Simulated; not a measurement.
Start of a relaxation of a bare PbS wire along [100], square section, 8 atoms a period:

```yaml
crystal:
  lattice:
    - [14.00000, 0.00000, 0.00000]
    - [0.00000, 14.00000, 0.00000]
    - [0.00000, 0.00000, 6.00000]
  atoms:
    - { symbol: Pb, position: [0.39286, 0.39286, 0.00000] }
    - { symbol: S, position: [0.39286, 0.39286, 0.50000] }
    - { symbol: S, position: [0.39286, 0.60714, 0.00000] }
    - { symbol: Pb, position: [0.39286, 0.60714, 0.50000] }
    - { symbol: S, position: [0.60714, 0.39286, 0.00000] }
    - { symbol: Pb, position: [0.60714, 0.39286, 0.50000] }
    - { symbol: Pb, position: [0.60714, 0.60714, 0.00000] }
    - { symbol: S, position: [0.60714, 0.60714, 0.50000] }
```

Calculation: PBE (plane waves to 420 eV, PAW). Mesh 1×1×6. No spin polarisation. It repeats along c; a and b span vacuum. An idealised model, cut from the bulk lattice. Values not marked SOC lack spin–orbit coupling. On relaxing, bonds broke or formed, so the name tells the start alone. Fermi–Dirac width 0.02 eV. Atoms and the period are free.

What does it relax into, and how much energy is released?

The free energy falls by 1.148 eV a period.

```yaml
crystal:
  lattice:
    - [14.00000, 0.00000, 0.00000]
    - [0.00000, 14.00000, 0.00000]
    - [0.00000, 0.00000, 6.01059]
  atoms:
    - { symbol: Pb, position: [0.40283, 0.40283, 0.00000] }
    - { symbol: S, position: [0.40320, 0.40320, 0.50000] }
    - { symbol: S, position: [0.40320, 0.59680, 0.00000] }
    - { symbol: Pb, position: [0.40283, 0.59717, 0.50000] }
    - { symbol: S, position: [0.59680, 0.40320, 0.00000] }
    - { symbol: Pb, position: [0.59717, 0.40283, 0.50000] }
    - { symbol: Pb, position: [0.59717, 0.59717, 0.00000] }
    - { symbol: S, position: [0.59680, 0.59680, 0.50000] }
```
